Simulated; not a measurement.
This concerns the energy of configuration A over configuration B. The value is E(A) − E(B).

Cell A: a slab of Ti (hcp, P6₃/mmc) cut along (0001), 37 atoms, hexagonal cell of 8.82 Å (67.4 Å²), symmetry P3m1 within 0.02 Å, 8.4 Å thick under 17 Å of vacuum, in-plane vectors held at the crystal's; planes from bottom to top: Ti9 × 4 | Ru; added, foreign or displaced atoms, above the top plane: Ru bound to 3 Ti at 2.35 Å; spin state with PBE: run without spin, k-point mesh 5×5×1.
```
RuTi36
1.0
    8.81956     0.00000     0.00000
   -4.40978     7.63796     0.00000
    0.00000     0.00000    25.09380
Ti Ru
36 1
Direct
  0.00054   0.99946   0.32454
  0.11068   0.22201   0.41047
  0.99984   0.00016   0.51101
  0.12077   0.22705   0.59756
  0.00054   0.33440   0.32454
  0.11064   0.55461   0.41101
  0.99984   0.33302   0.51101
  0.11247   0.55828   0.59557
  0.00125   0.66729   0.32424
  0.11064   0.88936   0.41101
  0.00530   0.66932   0.50671
  0.11247   0.88753   0.59557
  0.33271   0.99875   0.32424
  0.44474   0.22281   0.40950
  0.33068   0.99470   0.50671
  0.44672   0.22676   0.59157
  0.33276   0.33305   0.32345
  0.44474   0.55526   0.40950
  0.32759   0.33046   0.50450
  0.44672   0.55328   0.59157
  0.33271   0.66729   0.32424
  0.44539   0.88936   0.41101
  0.33068   0.66932   0.50671
  0.44172   0.88753   0.59557
  0.66560   0.99946   0.32454
  0.77799   0.22201   0.41047
  0.66698   0.00016   0.51101
  0.77295   0.22705   0.59756
  0.66695   0.33305   0.32345
  0.77719   0.55526   0.40950
  0.66954   0.33046   0.50450
  0.77324   0.55328   0.59157
  0.66695   0.66724   0.32345
  0.77799   0.88932   0.41047
  0.66954   0.67241   0.50450
  0.77295   0.87923   0.59756
  0.55556   0.44444   0.65779
```

Cell B: a slab of Ti (hcp, P6₃/mmc) cut along (0001), 37 atoms, hexagonal cell of 8.82 Å (67.4 Å²), symmetry P3m1 within 0.02 Å, 8.5 Å thick under 17 Å of vacuum, in-plane vectors held at the crystal's; planes from bottom to top: Ti9 × 4 | Ru; added, foreign or displaced atoms, above the top plane: Ru bound to 3 Ti at 2.36 Å; spin state with PBE: run without spin, k-point mesh 5×5×1.
```
RuTi36
1.0
    8.81956     0.00000     0.00000
   -4.40978     7.63796     0.00000
    0.00000     0.00000    25.09380
Ti Ru
36 1
Direct
  0.00017   0.99952   0.32259
  0.10127   0.21730   0.41015
  0.99954   0.99539   0.50777
  0.11845   0.22589   0.59163
  0.00017   0.33398   0.32259
  0.11539   0.55128   0.41091
  0.99954   0.33749   0.50777
  0.10994   0.55673   0.59717
  0.00000   0.66667   0.32761
  0.11539   0.89744   0.41091
  0.00000   0.66667   0.50824
  0.10994   0.88654   0.59717
  0.33268   0.99952   0.32259
  0.44936   0.21730   0.41015
  0.32918   0.99539   0.50777
  0.44078   0.22589   0.59163
  0.33333   0.33333   0.32726
  0.44936   0.56539   0.41015
  0.33333   0.33333   0.50033
  0.44078   0.54822   0.59163
  0.33268   0.66649   0.32259
  0.43722   0.88528   0.41044
  0.32918   0.66713   0.50777
  0.44448   0.88891   0.59533
  0.66667   0.00000   0.32710
  0.78139   0.22945   0.41044
  0.66667   0.00000   0.50920
  0.77776   0.22218   0.59533
  0.66714   0.33398   0.32259
  0.76923   0.55128   0.41091
  0.67128   0.33749   0.50777
  0.78012   0.55673   0.59717
  0.66714   0.66649   0.32259
  0.78139   0.88528   0.41044
  0.67128   0.66713   0.50777
  0.77776   0.88891   0.59533
  0.33333   0.33333   0.65937
```

Computed with an electronic-structure code (plane waves, PAW), the program's default PAW set, cutoff 420 eV, 500 eV for r2SCAN. The structures are at rest with PBE, within the held lattices; other levels are single points on them. Neutral cells; Fermi-Dirac smearing of at most 0.10 eV in the solids, energies taken to zero width. The lattices are those relaxed with PBE, so at other levels the solids can be strained, which adds to the spread. Larger cells are relaxed from a start prepared with the learned potential CHGNet, on a coarser mesh till forces fall under 0.03 eV/Å, which some starts already meet. A dispersion term (D3(BJ), or D4 for r2SCAN) was computed beside these levels and is taken off wherever the name lacks it. The PAW files were made for PBE and serve at the other functionals too. Space groups of crystals are read within 0.01 Å. No zero-point or thermal terms. Cells are local rest points, mostly with their start's symmetry. Values are for these cell sizes. Cell A has symmetry P3m1 within 0.02 Å and got no random move, so less symmetric positions, which may lie lower, weren't tried. Cell B has symmetry P3m1 within 0.02 Å and got no random move, so less symmetric positions, which may lie lower, weren't tried.

Task: Give the value at the level PBE.

Result: -0.28 eV for A less B, so A lies lower.

Task: What do the other levels give, and how wide is the spread?

Result: 
```csv
Method,value (eV),less PBE
r2SCAN,-0.23,0.05
```

The levels shown span 0.05 eV, from PBE (-0.28) to r2SCAN (-0.23).

The program is a first-principles code.
